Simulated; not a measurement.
Starting structure for a constructed model of the (0001) surface of hcp Co, ferromagnetic, a layer of Rh in place of the third plane (bottom of the slab: a bare face, its two planes held).

```yaml
crystal:
  lattice:
    - [2.49292, 0.00000, 0.00000]
    - [-1.24646, 2.15893, 0.00000]
    - [0.00000, 0.00000, 26.50000]
  atoms:
    - { symbol: Co, position: [0.66667, 0.33333, 0.30616] }
    - { symbol: Co, position: [0.33333, 0.66667, 0.38225] }
    - { symbol: Co, position: [0.66667, 0.33333, 0.45833] }
    - { symbol: Rh, position: [0.33333, 0.66667, 0.53804] }
    - { symbol: Co, position: [0.66667, 0.33333, 0.61775] }
    - { symbol: Co, position: [0.33333, 0.66667, 0.69384] }
```

Method: PBE (plane waves to 420 eV, PAW).

Set-up: 6 atoms, 10.3 Å thick at the start with caps and adatoms (thin: gaps and levels are the slab's own); mesh 17x17x1; 0.1 eV smearing; dipole correction on; 2 atoms held, the rest relaxed; held to the start's symmetry, so lower structures may exist; spin-polarised, no spin-orbit, no U. Held atoms (counted from 1): 1, 2.

Problem. Which atoms move most when this structure relaxes, how far, and what energy is gained?

Solution. the energy falls by 0.062 eV. In PBE it is, or lies within 0.01 eV a 1x1 cell of, the lowest of the 2 structures of its composition computed so far; subsurface sites and larger cells were not tried. Moves over a fifth of the largest (Å, atoms counted from 1):

| atom | Δx | Δy | Δz |
|---|---|---|---|
| Co5 | 0.00 | 0.00 | 0.17 |
| Co6 | 0.00 | 0.00 | 0.10 |
| Rh4 | 0.00 | 0.00 | 0.07 |

Path of the relaxation:

```json
[
 {"step": "1", "E − E_final (eV)": "0.062", "largest force component (eV/Å)": "0.997"},
 {"step": "2", "E − E_final (eV)": "0.011", "largest force component (eV/Å)": "0.449"},
 {"step": "3", "E − E_final (eV)": "0.000", "largest force component (eV/Å)": "0.021"},
 {"step": "4", "E − E_final (eV)": "0.000", "largest force component (eV/Å)": "0.021"},
 {"step": "5", "E − E_final (eV)": "0.000", "largest force component (eV/Å)": "0.004"}
]
```
